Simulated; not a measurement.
The reference is WS$_{2}$ in the 2H-MoS2 type structure (space group P6_3/mmc, No. 194; a = 3.154 Å, c = 12.141 Å; layered, stacked along the Cartesian z axis). Axes: x lies along a and z along c of the hexagonal cell.

All numbers come from PBE-D3(BJ), PAW, 420 eV (scalar-relativistic without spin-orbit coupling), earlier PAW set.

For the base:

```
Quantity                               Value
---------------------  ---------------------
Valence-band top at Γ  0.00, -1.30, -1.42 eV
```

It is then changed as follows: the cell is stretched by 0.34 % along x with no lateral relaxation, atoms relaxed at fixed cell.

Question: What happens to the valence-band top at Γ and stress?

Answer: The valence-band top at Γ (three highest levels, from the VBM) becomes 0.00, -1.28, -1.42 eV (base: 0.00, -1.30, -1.42 eV); the stress (xx, yy, zz, yz, xz, xy; compression positive) amounts to (-0.85, -0.18, -0.03, 0.00, 0.00, 0.00) GPa.

With W present, leaving out spin-orbit coupling can change the band edges. The levels and masses belong to the bands next to the band gap. The cells carry an imposed strain or load. Stability against distortions was not tested.
